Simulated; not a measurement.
## Worked example: self-consistent single point of Si (Fd-3m, 2 atoms in the cell) in the unnamed code

Level of theory: PBE0, default PAW files made with PBE (plane waves; the unnamed code).

Input as run:

Unnamed-code input:
```yaml
crystal:
  lattice:
    - [0.000000, 2.701436, 2.701436]
    - [2.701436, 0.000000, 2.701436]
    - [2.701436, 2.701436, 0.000000]
  atoms:
    - { symbol: Si, position: [0.250000, 0.250000, 0.250000] }
    - { symbol: Si, position: [0.000000, 0.000000, 0.000000] }
basis:
  ecutwfc: 420.0
kpoints:
  mp_grid: { grid: [6, 6, 6] }
hamiltonian:
  xc: pbe0
  pseudopotentials: { kind: paw }
scf:
  occupations: { method: fixed }
output:
  forces: true
  eigenvalues: true
  stress: true
```

Output (repeated stretches shortened):

```
WARN output.stress: scf.convergence.dr2_threshold = 1e-7 eV (the SCF's general default) is looser than the 2e-10 eV advised for a printed stress (1e-10 eV for …
WARN output.stress: scf.exx.energy_threshold = 1e-6 eV is looser than the 2e-8 eV advised for a stress under a hybrid functional (1e-8 eV for each atom of the …
WARN dft: RAYON_NUM_THREADS=1 ignored (pool sized by the plan → 1); use --threads N
Pseudopotentials: kind: paw
Pseudopotential: Si, paw, valence charge 4
davidson cushion auto → on  (no smearing: the cushion is to keep the highest requested band from converging to the state above it …
Crystal: 2 atoms, lattice volume = 39.429 Å³
Basis set: ecut = 420 eV, 749 PW (Γ), exchange–correlation on 54×54×54 points (8 copies of the dense FFT grid, shifted against one another)
Bands: 8, of which v1, the nominal top of the filled ones, is band 4 counted from 1 (3 counted from 0)
Symmetry: 48 space group operations
Space group: Fd-3m (ITA 227), of the structure as read, at distance tolerance 3.4e-5 Å
k-points: 16 of 216
PAW frozen core: Si, regenerated for the run's functional, and the local potential with it
Initial density: superposition of atomic densities (neutral atoms: chi_scale 0, normalization atom), corrected by the library's trained network
Initial wavefunctions: pseudopotential atomic-orbital guess
Eigensolver: davidson
Functional: x = pbe(κ = 0.804, μ = 0.2195149727645171), c = pbe(β = 0.06672455060314922), warm-up for x = 0.75 pbe(κ = 0.804, μ = 0.2195149727645171) + 0.25 exact, c = pbe(β = 0.06672455060314922)
   [... inner SCF lines left out ...]
SCF 1 stopped early in 2 iterations: F = -1271.572920 eV  dr2 = 1.78e-5
Functional: x = 0.75 pbe(κ = 0.804, μ = 0.2195149727645171) + 0.25 exact, c = pbe(β = 0.06672455060314922)
Exchange kernel: α = 0.2500, full range, Wigner–Seitz truncation, v(0) = 14457.4156 eV·Å³, q-mesh 6×6×6, nearest image of the exchange supercell L = 22.92 Å, …
SCF 2 stopped early in 6 iterations: F = -1272.906334 eV  dr2 = 1.05e-6
hybrid outer 1: dexx = +5.356e-3 eV, tail = 3.52e-6 eV
Exchange kernel: α = 0.2500, full range, Wigner–Seitz truncation, v(0) = 14457.4156 eV·Å³, q-mesh 6×6×6, nearest image of the exchange supercell L = 22.92 Å, …
SCF 3 converged in 3 iterations: F = -1272.906326 eV  dr2 = 2.27e-9
hybrid outer 2: dexx = +1.832e-7 eV, tail = 5.73e-9 eV, Δε = 8.78e-4 eV (about 3.97e-5 eV left of the loop's levels)
hybrid SCF converged: 2 outer / 9 inner (+2 warm-up), last move |dexx| = 1.83e-7 eV, tail = 5.73e-9 eV
Stability not checked (fock_operator)
Free energy (F): -1272.906326 eV
Frozen-core exchange: fock
Harris-Foulkes:  -1272.906326 eV  (|F-HF|=2.98e-10)
Internal energy: -1272.906326 eV  (E = F + TS)
E sigma→0 (E₀):  -1272.906326 eV
Fermi energy:    5.727771 eV
--- Per-component energies (eV) ---
  E_band       = 0.188954
  E_kinetic    = 81.593804
  E_local      = -52.937405  (includes V_loc(G=0)·N_el)
  E_nonlocal   = 50.896871
  E_hartree    = 14.815197
  E_xc         = -85.796540
  E_vxc        = -73.284811  (∫ρ·V_xc dr)
  E_exx        = -14.474013  (= α·E_x^exact, valence–valence)
  E_paw        = -1037.182141  (= ΣΔE_a)
  E_vpaw       = -6.761919  (= ΣTr[D̂ρ^β])
  E_aug_tail   = 0.000012  (compensation charges beyond the density's cutoff)
  E_ewald      = -229.708887
  E_core_change = -0.113223  (= ΣΔE_core)
  E_smearing   = -0.000000  (= −TS)
  E_closure    = -0.000001  (closes the sum)
  Σ components = -1272.906326   (vs F -1272.906326, Δ=-2.27e-13)
--- Forces (eV/Å), atoms counted from 1 ---
  atom   1  Si    -0.00000000    -0.00000000     0.00000000
  atom   2  Si     0.00000000    -0.00000000     0.00000000
  max |Σ_I F_I| component: 2.78e-17 eV/Å
--- Stress (GPa, compression-positive) ---
        1.994668      -0.000000      -0.000000
       -0.000000       1.994668      -0.000000
        0.000000      -0.000000       1.994668
  P = ⅓ Tr σ = 1.9947 GPa (19.947 kbar)
  The stress holds the Pulay correction. Without it, at fixed plane waves, as pw.x and ABINIT print it: P = 1.9705 GPa
--- Band table (eV; the first three rows and the last of 16) ---
  k-point 0: bands = ["-7.7855", "5.7278", "5.7278", "5.7278", "9.7111", "9.7111", "9.7111", "10.9109"]
  k-point 1: bands = ["-7.3796", "3.1016", "5.2387", "5.2387", "9.5435", "10.4234", "10.4234", "13.0257"]
  k-point 2: bands = ["-6.2334", "-0.2961", "4.6056", "4.6056", "8.9180", "10.7292", "10.7292", "15.3292"]
  k-point 15: bands = ["-2.9556", "-2.9556", "1.6176", "1.6176", "9.8602", "9.8602", "14.3144", "14.3144"]
```

The run converged, with 11 iterations in all over 3 SCF loops.

The starting cell comes from a database of computed structures (which also holds hypothetical and non-ambient phases and stackings), without a prior relaxation at this level. Its lattice was rescaled by a random factor within 2.5 % of one. The unnamed code's pressure includes its estimate of the finite-basis (Pulay) stress. The log prints no band gap, and the band rows shown don't hold the lowest conduction level. The 6×6×6 mesh also misses silicon's conduction-band minimum, which lies between Γ and X, so a gap taken from the mesh's levels is too large.
